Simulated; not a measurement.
Input:

```yaml
crystal:
  lattice:
    - [2.22206, 1.28291, 11.14626]
    - [-2.22206, 1.28291, 11.14626]
    - [0.00000, -2.56582, 11.14626]
  atoms:
    - { symbol: Na, position: [0.50000, 0.50000, 0.50000] }
    - { symbol: Cd, position: [0.09404, 0.09404, 0.09404] }
    - { symbol: Cd, position: [0.90596, 0.90596, 0.90596] }
    - { symbol: Cd, position: [0.29922, 0.29922, 0.29922] }
    - { symbol: Cd, position: [0.70078, 0.70078, 0.70078] }
    - { symbol: As, position: [0.21986, 0.21986, 0.21986] }
    - { symbol: As, position: [0.78014, 0.78014, 0.78014] }
    - { symbol: As, position: [0.00000, 0.00000, 0.00000] }
```

These are PBEsol, rigid bands (plane waves, PAW, scalar-relativistic) values and carry that method's errors. How the cell was made: cell and atoms relaxed with PBEsol.

Question: Is this a good metal at this level?

Answer: No. No gap is resolved, and few carriers conduct, as in a semimetal or a zero-gap semiconductor. N(E_F) = 0.31 states/eV a cell at 300 K and the Drude plasma energy along the best axis is 0.88 eV, against 9 to 13 eV for Cu, Ag and Al at such levels.

Spin-orbit coupling is left out; it can open or close a small gap.

Formula and space group known from diffraction (Crystallography Open Database), not checked to be the room-temperature form: NaCd4As3 (R-3m).
